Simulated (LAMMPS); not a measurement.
An MD run on SiO2 (quartz), 1080 atoms, at 1440 K and 2 GPa, heated as the crystal.

All values are model results, not measurements: classical MD, pair style vashishta, file SiO.1994.vashishta, run in LAMMPS.

```tsv
angle (°)	probability per degree, O-Si-O	probability per degree, Si-O-Si
88.50	0.0000	0.0000
91.50	0.0004	0.0000
94.50	0.0030	0.0000
97.50	0.0091	0.0000
100.5	0.0232	0.0000
103.5	0.0431	0.0000
106.5	0.0614	0.0000
109.5	0.0668	0.0000
112.5	0.0557	0.0000
115.5	0.0374	0.0000
118.5	0.0196	0.0000
121.5	0.0088	0.0000
124.5	0.0035	0.0001
127.5	0.0010	0.0010
130.5	0.0004	0.0039
133.5	0.0000	0.0085
136.5	0.0000	0.0153
139.5	0.0000	0.0223
142.5	0.0000	0.0301
145.5	0.0000	0.0356
148.5	0.0000	0.0393
151.5	0.0000	0.0431
154.5	0.0000	0.0366
157.5	0.0000	0.0287
160.5	0.0000	0.0243
163.5	0.0000	0.0173
166.5	0.0000	0.0117
169.5	0.0000	0.0076
172.5	0.0000	0.0049
175.5	0.0000	0.0022
178.5	0.0000	0.0006
```

Main features:
- state found: solid that has left the starting structure; no diffusion seen in 30 ps
- most common O-Si-O angle: in the 3° bin centred on 109.5° (mean of all 109°)
- most common Si-O-Si angle: in the 3° bin centred on 151.5° (mean of all 151°)

Caution: in nature this polymorph isn't the stable one over the whole range of temperature at this pressure, and a run this short can miss slow changes to another polymorph, though small shifts of the atoms, as here, can still change the structure.
